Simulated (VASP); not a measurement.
Lattice constant a of insulating or semiconducting compounds of the fluorite structure type: LDA against PBE

VASP (plane waves, PAW); cells keep the symmetry of their structure type. Static lattice, each level at its own minimum.

Here x stands for PBE a and y for LDA less PBE.

| solid | PBE a (Å) | LDA less PBE (Å) | cut-off (eV) |
|---|---|---|---|
| HfO2 | 5.074 | ? | 520 |
| ZrO2 | 5.120 | -0.087 | 520 |
| CdF2 | 5.498 | -0.178 | 520 |
| CaF2 | 5.524 | -0.181 | 520 |
| PbF2 | 6.003 | -0.184 | 520 |
| BaF2 | 6.291 | -0.196 | 520 |
| SrCl2 | 7.050 | -0.238 | 520 |

Q: Using a straight line, estimate the missing y at x = 5.074 from the other rows, showing the fit.

A: With u = x - 5.9, the rows have u = -0.7800, -0.4020, -0.3760, 0.1030, 0.3910, 1.1500. Means: u 0.014333, y -0.1773. About the means, the sum of products is -0.14657 and the sum of squares of u is 2.3961; the slope is their ratio. Least squares gives y = -0.1765 - 0.06117·u. Residuals (row less fit): 0.0418, -0.0261, -0.0275, -0.0012, 0.0044, 0.0088; standard error 0.0286 (degrees of freedom: 4). The slope is -0.0612 with a standard error of 0.019. At the withheld row, u = -0.8260, so y = -0.1765 - 0.06117 × (-0.8260) = -0.1260 Å. The calculation gives -0.090 Å, 0.0360 Å above the prediction (23.8 % of the range of y in the table). The row lies outside the fitted rows, so this is an extrapolation. From the scatter of the fitted rows alone, a prediction at this place has a standard error of 0.0346 Å, so the miss is 1.0 times that.

HfO2 is here the high-temperature cubic form, which is unstable at 0 K; the monoclinic form is the stable one. ZrO2 is here the high-temperature cubic form, which is unstable at 0 K; the monoclinic form is the stable one. PbF2 is here the β form. The rows are a random draw from the solids of this series computed here; series whose standard error about the line passes 12 to 30 % of the range of y, or with no trend, aren't shown in this form.
